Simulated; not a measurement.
```xyz
28
Lattice="4.8517 0.0000 0.0000 0.0000 6.8516 0.0000 0.0000 0.0000 32.2389" Properties=species:S:1:pos:R:3 pbc="T T T"
Sn     0.0000     0.0029     0.1069
Sn     2.4259     1.6521    -0.1072
Sn     2.4259     3.2626     2.2938
Sn     0.0000     4.9335     2.3074
Sn     0.0000    -0.1254     4.6069
Sn     2.4259     1.5485     4.6269
Sn     2.4259     3.3007     6.9355
Sn     0.0000     4.9759     6.9355
Sn     0.0000    -0.1254     9.2641
Sn     2.4259     1.5485     9.2441
Sn     2.4259     3.2626    11.5772
Sn     0.0000     4.9335    11.5636
Sn     0.0000     0.0029    13.7641
Sn     2.4259     1.6521    13.9783
Cd     2.4259     3.4953    16.1266
Te     0.0000     5.2301    16.2033
Cd     0.0000     0.1994    18.5051
Te     2.4259     1.8255    18.5136
Cd     2.4259     3.5927    20.7917
Te     0.0000     5.2356    20.7621
Cd     0.0000     0.1574    23.0550
Te     2.4259     1.8016    23.0550
Cd     2.4259     3.5927    25.3183
Te     0.0000     5.2356    25.3479
Cd     0.0000     0.1994    27.6048
Te     2.4259     1.8255    27.5963
Cd     2.4259     3.4953    29.9834
Te     0.0000     5.2301    29.9067
```

Values marked by level come from PBE (plane waves to 420 eV, PAW); r2SCAN (plane waves to 500 eV, PAW); HSE06 (plane waves to 420 eV, PAW); HSE06 with spin-orbit coupling (plane waves to 420 eV, PAW). Geometries and values that name no level are of the first. Values not marked SOC have no spin–orbit coupling. Its k-point mesh 7×5×1, Fermi–Dirac width 0.01 eV. HSE06 ran on meshes of its own (4×3×1, 4×3×4, 4×3×5); its edges and gaps are taken over the mesh and over extra points off it, mostly where PBE has its edges.

Problem. This cell holds two materials in layers. Name them, and give its gap and band alignment.

Solution. A (110) superlattice of 7 layers of Sn and 7 of CdTe (both in the zinc blende type), in-plane lattice that of Sn strained by +3 %; the cell holds Sn14Cd7Te7; the substrate's cell, relaxed on its own mesh, departs from cubic by 0.1 %. Offsets are the edge of CdTe less that of Sn.
strain of bulk Sn held on this lattice, in plane and along the normal: +3.05 and +2.90 %, then -1.69 %
strain of bulk CdTe held on this lattice, in plane and along the normal: +3.68 and +3.54 %, then -2.72 %
PBE gap of the superlattice over the mesh and listed points off it: closed, bands overlapping by 0.1 eV
HSE06 gap of the superlattice over the mesh and listed points off it: under 0.05 eV
r2SCAN gap of the superlattice over the mesh and listed points off it: under 0.05 eV
HSE06+SOC gap of the superlattice over the mesh and listed points off it: 0.06 eV
valence offset with the HSE06 line-up: -1.11 eV
valence offset (HSE06+SOC): -0.93 eV
